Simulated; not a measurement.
Consider a 20-atom cell of (Sr,Ca)3SnO started in the antiperovskite structure, site fractions Sr 0.250, Ca 0.750, short-range order -0.11 among the nearest mixed sites of the first mixed sublattice (0 is random, a negative value favours unlike neighbours), space group Imm2 at the end, an ordered arrangement that its symmetry holds. Its start:

```xyz
20
Lattice="4.9226 4.9451 4.9319 -4.9226 4.9451 -4.9319 -4.9226 4.9451 4.9319" Properties=species:S:1:pos:R:3 pbc="T T T"
Sr    -2.4613     4.9516     2.4970
Sr    -2.4613     4.9516    -2.4970
Ca     2.4613     4.9430     2.4254
Ca    -2.4613     9.8881     2.5065
Ca    -4.9086     7.4162     2.4233
Ca     0.0140     2.4711     2.5086
Ca    -0.0140     7.4162     2.4233
Ca    -0.0140     7.4162     7.4405
Ca    -2.4613     7.4959     0.0000
Ca    -2.4613     7.5004     4.9319
Ca    -7.3839     7.3405     0.0000
Sr    -2.4613     2.4122     0.0000
Sn    -4.9755     4.9594     0.0000
Sn    -0.0215    -0.0297     0.0000
Sn     0.0529     4.9594     0.0000
Sn     0.0215     4.9154     4.9319
O     -2.4613     7.5079     2.4584
O      2.4613     2.5628     2.4735
O     -2.4613     2.3842    -2.5567
O     -2.4613     2.3842     2.5567
```

Methods: PBE (plane waves to 420 eV, PAW); PBE with spin-orbit coupling (plane waves to 420 eV, PAW); HSE06 (plane waves to 420 eV, PAW). Geometries and values that name no level are of the first. Values not marked SOC have no spin–orbit coupling. Its k-point mesh 3×3×3, Fermi–Dirac width 0.01 eV. HSE06 ran on meshes of its own (2×2×2); its edges and gaps are taken over the mesh and over extra points off it, mostly where PBE has its edges.

Question: Predict the alloy's volume, bond lengths and gap.

Answer: 
* **volume per atom**: 23.97 Å³
* **Ca–Sn bonds (within 1.22 times the sum of covalent radii)**: 3.487 Å on average, from 3.405 to 3.569 (36)
* **Ca–O bonds (within 1.22 times the sum of covalent radii)**: 2.434 Å on average, from 2.381 to 2.468 (18)
* **Sn–Sr bonds (within 1.22 times the sum of covalent radii)**: 3.487 Å on average, from 3.443 to 3.552 (12)
* **O–Sr bonds (within 1.22 times the sum of covalent radii)**: 2.563 Å on average, from 2.547 to 2.578 (6)
* **PBE gap over the mesh and listed points off it**: closed or nearly so
* **HSE06 gap (2×2×2 mesh)**: 0.21 eV
* **PBE+SOC gap over the mesh and listed points off it**: 0.15 eV
